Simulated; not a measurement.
**Alloy series in Sr**

Take Sr in the fcc (Cu type) structure (space group Fm-3m, No. 225) as the base.

Sr has the cubic space group Fm-3m (No. 225), the fcc (Cu type) structure, Pearson symbol cF4. Cell: a = b = c = 5.9225 Å, α = β = γ = 90.00°. Sr on 4a has 12 Sr at 4.188 Å (cuboctahedral). (Neighbours: up to the widest gap in distance over summed covalent radii, below 1.35, at either atom.)
(The calculation used a cell of 1 atom; values per cell refer to that cell.)

The other end (x = 1) is Be in the fcc (Cu type) structure (space group Fm-3m, No. 225; a hypothetical phase, not in the database extracts checked): 7.80 Å³/atom, gap zero; this end may not be an ambient phase.

Be replaces a fraction x of Sr; each row is one arrangement (x, atoms in the cell, starting space group or random), fully relaxed.

Levels (PAW): PBEsol (420 eV, no SOC); r2SCAN (500 eV, spin-orbit coupling left out).

Pressures by level, all at the geometries relaxed with PBEsol:

```tsv
case	PBEsol	r2SCAN
base	0.0 GPa	1.2 GPa
x(Be) = 0.25, 4 atoms, I4/mmm	0.0 GPa	1.0 GPa
x(Be) = 0.333, 3 atoms, I4/mmm	0.0 GPa	1.4 GPa
x(Be) = 0.333, 3 atoms, Immm	0.0 GPa	1.4 GPa
x(Be) = 0.667, 3 atoms, I4/mmm	0.0 GPa	1.8 GPa
```

Single points use the geometry relaxed with PBEsol. Their cutoffs differ, which shifts pressures a little. These are small ordered cells, not random alloys; other orderings at the same x can differ, but the two starts at x(Be) = 0.333 relaxed to the same I4/mmm structure, so their rows agree. No phonon test of stability was made. In all four alloy rows the cell changed shape strongly on relaxing, so the atoms no longer sit on an fcc lattice; the cell at x(Be) = 0.25 became cubic (Fm-3m), and the others ended in I4/mmm.
